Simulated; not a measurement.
Band edges of zincblende BN (F-43m) under biaxial stress in the (001) plane

Cell and atoms are relaxed with PBEsol to each stress (compression positive); bands and masses by r2SCAN, rigid bands (plane waves, PAW, scalar-relativistic). Strains are changes of length against the unloaded cell.

```cif
data_B4N4
_chemical_formula_sum 'B4 N4'
_space_group_name_H-M_alt 'F-43m'
_space_group_IT_number 216
_space_group_name_Hall 'F -4 2 3'
_cell_length_a 3.60568
_cell_length_b 3.60568
_cell_length_c 3.60568
_cell_angle_alpha 90.000
_cell_angle_beta 90.000
_cell_angle_gamma 90.000
loop_
_atom_site_label
_atom_site_type_symbol
_atom_site_symmetry_multiplicity
_atom_site_Wyckoff_symbol
_atom_site_fract_x
_atom_site_fract_y
_atom_site_fract_z
_atom_site_occupancy
B1 B 4 a 0.00000 0.00000 0.00000 1
N1 N 4 d 0.75000 0.75000 0.75000 1
```
(The calculation used a cell of 2 atoms; values per cell refer to that cell.)

```
stress (GPa)  strain [001] (%)  strain [100] (%)  gap (eV)  mₑ* [001]  mₑ* [100]  mₕ* [001]  mₕ* [100]
------------  ----------------  ----------------  --------  ---------  ---------  ---------  ---------
-18.00                   -1.01              2.19     4.411       0.85       0.30       0.66       0.60
-9.00                    -0.49              1.05     4.711       0.87       0.30       0.77       0.67
0                            0                 0     5.008       0.38       0.38       0.68       0.68
9.00                      0.45             -0.98     4.894       0.30       0.44       0.62       0.60
18.00                     0.86             -1.89     4.781       0.30       0.44       0.56       0.56
```

[001] is the normal of the loaded plane; [010] strains as [100]. Masses are conductivity masses at 300 K in electron masses.

From the two loads next to zero, find the biaxial modulus and the ratio of out-of-plane to in-plane strain.

Between -9.00 and 9.00 GPa the strain along [100] changes by -2.03 % and that along [001] by 0.94 %. The modulus is 18.00/0.0203 = 890 GPa and the ratio of the strains -0.46 (PBEsol, atoms relaxed). For a cubic (001) plane the ratio is −2C₁₂/C₁₁ and the modulus C₁₁ + C₁₂ − 2C₁₂²/C₁₁, which gives C₁₁ ≈ 790 GPa and C₁₂ ≈ 183 GPa.

How fast does the gap move on either side of zero load?

Under tension, (4.711 − 5.008) eV over -9.00 GPa = 33 meV/GPa, or about -28 eV per unit strain; under compression, (4.894 − 5.008) eV over 9.00 GPa = -13 meV/GPa, or about 12 eV per unit strain. The two slopes part by 46 meV/GPa; gaps are resolved to about 0.01 eV, which allows 2 meV/GPa, so they differ, even in sign: the gap has a turning point near zero load.

Take the carrier density and the relaxation time as fixed, so that ρ ∝ m*. What gauge factor (Δρ/ρ)/ε follows for current along [100] at the loads next to zero?

electrons at -9.00 GPa: (0.30/0.38 − 1)/0.0105 ≈ -20; electrons at 9.00 GPa: (0.44/0.38 − 1)/-0.0098 ≈ -16; holes at 9.00 GPa: (0.60/0.68 − 1)/-0.0098 ≈ 12. These are means over a finite load; the small-strain gauge factor differs, most where the load has already emptied the upper valleys or bands. Holes at -9.00 GPa, whose mass along [100] moves by only a few per cent, aren't resolved and aren't listed. The change of shape, which adds only about 0.46 here (length and width strain alike and cancel, which leaves the change of thickness), and that of the scattering between valleys or bands are left out.

Masses are those of dilute carriers in rigid bands with one relaxation time, without polarons. Third decimals of gaps are kept for the arithmetic. Spin-orbit coupling is left out. Every relaxation keeps the zincblende phase (space group I-4m2 under this load), so a transition, a distortion that breaks the symmetry or fracture can't show.
